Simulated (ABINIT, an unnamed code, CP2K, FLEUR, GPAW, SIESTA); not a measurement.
One structure in several programs: MoS2 (P1, 6 atoms in the cell)

Self-consistent single point.

```
MoS2
1.0
    1.58000    -2.73664     0.00000
    1.58000     2.73664     0.00000
    0.00000     0.00000    12.30000
Mo S
2 4
Direct
  0.34278   0.69003   0.25370
  0.68232   0.34802   0.75017
  0.32003   0.66854   0.87488
  0.66878   0.31721   0.37656
  0.66217   0.33168   0.12156
  0.32392   0.64451   0.62313
```

Shared settings, as the unnamed code writes them: kpoints.mp_grid.grid = 5 5 1; scf.occupations.method = fermi_dirac; scf.occupations.width = 0.01 eV. Potentials and cutoffs stand in the table.

```csv
code,model,pressure (GPa),largest force (eV/Å),gap on the mesh (eV),cutoff
ABINIT,"LDA (PW92), norm-conserving pseudopotentials (PseudoDojo nc-sr-04 LDA standard)",-3.25,2.562,0.810,1088 eV
GPAW,"LDA (Perdew-Wang 92), GPAW PAW datasets LDA (gpaw-data 1.0.1)",-3.82,2.523,0.802,600 eV
FLEUR,"LDA (Perdew-Zunger), all-electron FLAPW (FLEUR), scalar-relativistic valence",–,2.570,0.807,Kmax 4.1 1/bohr
CP2K,"LDA (Pade form), GPW, DZVP-MOLOPT-SR-GTH basis, GTH-PADE potentials (GTH_POTENTIALS)",-2.45,2.632,0.856,grid 500 Ry
SIESTA,"LDA PW92, numerical atomic orbitals TZP, PseudoDojo LDA standard norm-conserving potentials (rewritten from UPF to PSML)",-1.70,2.678,0.857,grid 350 Ry
unnamed code,"LDA (PW92), default PAW files made with PBE",-3.34,2.554,0.804,420 eV
```

Size of the force on each atom (eV/Å): Sizes of forces hide their directions.

```csv
code,Mo1,Mo2,S3,S4,S5,S6
ABINIT,2.562,1.696,0.876,1.389,1.341,0.962
GPAW,2.523,1.670,0.849,1.339,1.380,0.964
FLEUR,2.570,1.699,0.885,1.407,1.324,0.960
CP2K,2.632,1.748,0.942,1.490,1.259,0.968
SIESTA,2.678,1.766,1.026,1.603,1.141,0.976
unnamed code,2.554,1.690,0.870,1.380,1.347,0.962
```

A dash marks a value that a program does not give, or that is left out as unsure.

Gaps are read on the mesh.

The spread over the programs that give each value: pressure within 2.12 GPa; largest force within 0.155 eV/Å; gap on the mesh within 0.055 eV.

CP2K and SIESTA use small atom-centred bases, whose incompleteness enters pressures, forces and empty levels differently from a plane-wave cutoff. FLEUR treats all electrons, but the usual bases taken here (sphere radii, linearisation, local orbitals, empty states) were not tested for convergence, so the values are no reference for the others. The unnamed code's pressure is given at a fixed set of plane waves, as the other plane-wave codes print theirs. In the pressure, SIESTA (by 1.64) lies more than 1 GPa from the median of the plane-wave programs. In the force vectors, CP2K (by 0.166) and SIESTA (by 0.351) lie more than 0.08 eV/Å from the median of the plane-wave programs.

The shared mesh is coarse (it stands for a supercell whose shortest vector is 12 Å), so the values are not converged in it.

The starting cell has typed, rounded lattice constants, without a prior relaxation at this level. Its atoms were displaced at random from the sites of space group no. 194.

Keys are those of the unnamed code.
